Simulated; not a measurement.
Take NaI in the rock salt structure (space group Fm-3m, No. 225; a = 6.528 Å) as the base. Axes: x, y, z lie along the cube axes.

Computed with PBE, scalar-relativistic without spin-orbit coupling.

Strains are applied to the cell and any free atomic positions relax; under biaxial strain the out-of-plane vector relaxes too.

One change was made to it. Results:

| quantity | base | after |
|---|---|---|
| valence-band top at Γ (three highest levels, from the VBM) | 0.00, 0.00, 0.00 eV | 0.00, 0.00, -0.18 eV |
| valley order (the lowest conduction-band minima on the path, energy above the VBM, named in the base's zone) | Γ 3.58 eV; X along ⟨100⟩ 4.48 eV | Γ 3.57 eV; X along [010] 4.43 eV; L along [1-1-1] 5.00 eV |
| energy relative to the base (free energy F) | 0 meV/atom | +2.6 meV/atom |
| pressure (mean of the normal stresses, compression positive) | 0.1 kbar | 3.9 kbar |

Q: Which change produced these results?
A. biaxial strain +0.83 %, plane normal [111], relaxed out of plane
B. biaxial strain +2.50 %, plane normal [111], relaxed out of plane
C. biaxial strain −2.08 %, plane normal [111], relaxed out of plane
D. biaxial strain +1.25 %, plane normal [111], relaxed out of plane
E. biaxial strain −1.25 %, plane normal [111], relaxed out of plane

A: C, biaxial strain −2.08 %, plane normal [111], relaxed out of plane. For comparison, the valley order in the other runs: biaxial strain +2.50 %, plane normal [111], relaxed out of plane gives Γ 3.38 eV; X along [001] 4.33 eV; L along [111] 4.86 eV; biaxial strain −1.25 %, plane normal [111], relaxed out of plane gives Γ 3.58 eV; X along [010] 4.45 eV; L along [1-1-1] 5.04 eV; biaxial strain +0.83 %, plane normal [111], relaxed out of plane gives Γ 3.51 eV; X along [001] 4.43 eV; biaxial strain +1.25 %, plane normal [111], relaxed out of plane gives Γ 3.48 eV; X along [001] 4.40 eV; L along [111] 4.97 eV.

With I present, leaving out spin-orbit coupling can change the band edges. The levels and masses belong to the bands next to the band gap. No phonon test of stability was made.
